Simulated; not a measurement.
## Point defects in TiAl

Base system: a 16-atom supercell of TiAl (space group P4/mmm, No. 123; a = 2.813 Å, c = 4.058 Å) at its relaxed geometry.

One neutral defect a cell, atoms relaxed at fixed cell.

The values are results of DFT with r2SCAN, PAW potentials and a 500 eV plane-wave cutoff, no spin-orbit coupling, not measurements.

```tsv
variant	pressure	largest displacement of a host atom from its site in the perfect cell
perfect supercell	0.0 GPa	–
Si on a Al site, symmetric start	-2.0 GPa	0.07 Å
Tl on a Al site (arrangement A)	3.0 GPa	0.09 Å
Tl on a Al site (arrangement B)	3.0 GPa	0.10 Å
```

In so small a cell the defect repeats every few ångströms: this is an ordered compound, not a dilute defect. Defects with a symmetric start kept the site's symmetry and may sit on a saddle; the others started slightly shaken. All final runs are without spin polarisation.
